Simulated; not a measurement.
Unnamed-code run on Lu (P-3m1, 2 atoms in the cell): self-consistent single point.

Method of the run: PBE (plane waves, PAW; the unnamed code).

```
CELL_PARAMETERS angstrom
      1.74125    -3.01593     0.00000
      1.74125     3.01593     0.00000
      0.00000     0.00000     5.52225
ATOMIC_POSITIONS crystal
  Lu 0.33333 0.66667 0.25905
  Lu 0.66667 0.33333 0.75000
```

Reference input (self-consistent single point, DFT, PBE, plane waves, default PAW files): basis.ecutwfc = 30.9 Ry; kpoints.mp_grid.grid = 11 11 6; hamiltonian.xc = pbe; hamiltonian.pseudopotentials = {kind: paw} (the program's default PAW files); scf.occupations.method = gaussian; scf.occupations.width = 0.0073 Ry. This run's input differs from it in these lines:

Unnamed-code input:
```diff
@@ -10,3 +10,3 @@
 basis:
-  ecutwfc: 30.9 Ry
+  ecutwfc: 10.7 Ry
 kpoints:
```

Output (repeated stretches shortened):

```
SCF iter   1: F=—  HF=-29407.453458 eV  |F-HF|=—  |Δ(HF+E_count)|=         —  Δρ=2.37e-1  dr2=1.91e1  ethr=1.77e-3  ⟨swp⟩=3.4  Hψ=7643  notcnv=0
all-band conjugate gradients solve this SCF's bands
preconditioner: auto → Kerker (q_TF=auto, 2.662 Å⁻¹)
SCF iter   2: F=—  HF=-29371.011249 eV  |F-HF|=—  |Δ(HF+E_count)|=    3.64e1  Δρ=6.47e-2  dr2=1.18e0  ethr=1.77e-3  ⟨swp⟩=3.0  Hψ=7617  notcnv=0  defer=91
   [... lines left out ...]
SCF iter   6: F=—  HF=-29366.318949 eV  |F-HF|=—  |Δ(HF+E_count)|=   5.69e-4  Δρ=7.49e-4  dr2=1.71e-4  ethr=1.97e-6  ⟨swp⟩=1.3  Hψ=3056  notcnv=0  defer=88
SCF iter   7: F=—  HF=-29366.318816 eV  |F-HF|=—  |Δ(HF+E_count)|=   1.33e-4  Δρ=3.72e-5  dr2=1.02e-6  ethr=3.41e-7  ⟨swp⟩=2.0  Hψ=4614  notcnv=0  defer=88
SCF iter   8: F=—  HF=-29366.317924 eV  |F-HF|=—  |Δ(HF+E_count)|=   8.92e-4  Δρ=2.34e-5  dr2=3.04e-7  ethr=2.00e-10  ⟨swp⟩=9.4  Hψ=11529  notcnv=0
SCF iter   9: F=-29366.317924 eV  HF=-29366.317924 eV  |F-HF|=3.24e-9  |Δ(HF+E_count)|=   5.19e-8  Δρ=5.68e-6  dr2=2.57e-8  ethr=2.00e-10  ⟨swp⟩=3.0  Hψ=6984  notcnv=0
SCF 1 converged in 9 iterations: F = -29366.317924 eV  dr2 = 2.57e-8
Free energy (F): -29366.317924 eV
Internal energy: -29366.303164 eV  (E = F + TS)
E sigma→0 (E₀):  -29366.310544 eV
Entropy (-TS):   -0.014760 eV (-7.380 meV/atom)
Fermi energy:    13.548072 eV
--- Forces (eV/Å), atoms counted from 1 ---
  atom   1  Lu    -0.00000000    -0.00000000     1.65736381
  atom   2  Lu    -0.00000000     0.00000000    -1.65736381
--- Stress (GPa, compression-positive) ---
      -12.884769       0.000000       0.000000
        0.000000     -12.884769      -0.000000
        0.000000      -0.000000     -25.591890
  P = ⅓ Tr σ = -17.1205 GPa (-171.205 kbar)
  The stress holds the Pulay correction. Without it, at fixed plane waves, as pw.x and ABINIT print it: P = -939.1503 GPa
```

The run converged in 9 iterations. Against the reference run the free energy goes up by 49.3 eV/atom, the pressure goes from 0.14 to -17.12 GPa and the largest force goes from 0.220 to 1.657 eV/Å.

The starting cell has typed, rounded lattice constants, without a prior relaxation at this level. Its lattice was rescaled by up to half a per cent. One atom was moved a little off its site on purpose. The force above 1 eV/Å comes from the low cutoff, not from the geometry: in the same cell the reference run gives 0.220 eV/Å, in the opposite direction. The unnamed code's pressure includes its estimate of the finite-basis (Pulay) stress. Without the estimate this run gives -939.15 GPa. The cutoff lies below the one recommended for these files.
